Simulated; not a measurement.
Base system: TiO2 in the anatase structure (space group I4_1/amd, No. 141; a = 3.799 Å, c = 9.701 Å).

(Cell as relaxed with PBE.)

Levels (PAW): PBE (420 eV, no spin-orbit coupling); PBEsol (420 eV, spin-orbit coupling left out).

Each level relaxes its own structure.

```tsv
base	PBE	PBEsol
volume per atom	11.67 Å³	11.31 Å³
lattice parameter a	3.799 Å	3.770 Å
band gap	2.13 eV	2.11 eV
```

Modification: cell and atoms relaxed at a pressure of 18 GPa.

| quantity | PBE | PBEsol |
|---|---|---|
| shift of the gap caused by the change | -0.16 eV | -0.22 eV |
| smallest direct gap | 2.50 eV | 2.46 eV |
| band gap | 1.96 eV | 1.89 eV |
| lattice parameter a | 3.756 Å | 3.734 Å |

PBE's shift of the gap caused by the change lies 0.054 eV above PBEsol's; PBE's smallest direct gap lies 0.04 eV above PBEsol's; PBE's band gap lies 0.07 eV above PBEsol's; PBE's lattice parameter a lies 0.022 Å above PBEsol's (0.6 %). Neither level is exact; PBEsol is the comparison here, not a measurement.

Load acts through the strain it causes; cell and atoms are relaxed under it. No phonon test of stability was made. No other phases were tried under pressure. The final runs are not spin-polarised.
